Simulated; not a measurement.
## A computed series for Ru: element substitutions

Base system: Ru in the hcp (Mg type) structure (space group P6_3/mmc, No. 194; a = 2.7046 Å, c = 4.2601 Å).

Each row replaces one element on all its sites; cell and atoms are relaxed.

Level of theory: DFT with r2SCAN, PAW potentials and a 500 eV plane-wave cutoff, no spin-orbit coupling.

```tsv
case	lattice parameter a	c/a ratio
base	2.705 Å	1.575
Ru → Te	4.095 Å	?
Ru → Pd	2.739 Å	?
Ru → P	?	0.970
Ru → Ir	2.727 Å	1.624
```

Question: What belongs in the blanks?

Answer: 
- Ru → Te, c/a ratio: 1.059
- Ru → Pd, c/a ratio: 1.685
- Ru → P, lattice parameter a: 3.299 Å

Swap products start from the parent's structure and symmetry; they can be hypothetical, and stability was not tested.
